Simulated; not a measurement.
Adsorption energy and surface dipole of N2 on monolayer 1H WS2, one in a 3x3 cell, started at the site 'over W at depth 1.6 Å', worked from the runs' numbers; total energies count from the potentials' own zero.

Host crystal: monolayer 1H WS2, with a band gap (PBE, scalar-relativistic without spin-orbit coupling).

Level of theory: PBE with D3(BJ) dispersion (plane waves to 420 eV, PAW).

Slab: 29 atoms; k 2x2x1, smearing 0.01 eV, dipole-corrected; 1 atoms held, the rest relaxed; no symmetry held; no spin, no spin-orbit, no U. At the end no host atom lies within bonding distance. In D3-corrected PBE it is, or lies within 0.03 eV of, the lowest of the starts that converged.

```json
[
 {"quantity": "slab with the adsorbate", "value": "-110499.284 eV"},
 {"quantity": "clean slab, same cell and mesh", "value": "-109731.141 eV"},
 {"quantity": "reference, N2(g)", "value": "-768.038 eV"},
 {"quantity": "area of the cell", "value": "79.19 Å²"},
 {"quantity": "change of the step from the bottom to the top vacuum level", "value": "-0.006 eV"}
]
```

Problem. What is the adsorption energy against this reference?

Solution. E(slab + adsorbate) − E(slab) − E(reference) = -0.10 eV, so in this state the adsorbate is more stable than in the reference, at a coverage of 1.26 a nm².
